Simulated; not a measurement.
# GaN: response to strain

Take GaN in the zinc blende structure (space group F-43m, No. 216; a = 4.549 Å) as the base. Axes: x, y, z lie along the cube axes.

Strains are applied to the cell and any free atomic positions relax; under biaxial strain the out-of-plane vector relaxes too.

Level of theory: PBE, spin-orbit coupling left out.

Candidates:
(a) biaxial strain +0.42 %, plane normal [111], relaxed out of plane
(b) biaxial strain +1.67 %, plane normal [111], relaxed out of plane
(c) biaxial strain −0.42 %, plane normal [111], relaxed out of plane
(d) biaxial strain −2.50 %, plane normal [111], relaxed out of plane

**Question.** Order them by out-of-plane strain, lowest first.

**Answer.** (b) biaxial strain +1.67 %, plane normal [111], relaxed out of plane (-0.67 %), (a) biaxial strain +0.42 %, plane normal [111], relaxed out of plane (-0.17 %), (c) biaxial strain −0.42 %, plane normal [111], relaxed out of plane (+0.18 %), (d) biaxial strain −2.50 %, plane normal [111], relaxed out of plane (+1.07 %)

Whether these cells are dynamically stable was not tested. This is not the structure that GaN has at room temperature and ambient pressure.
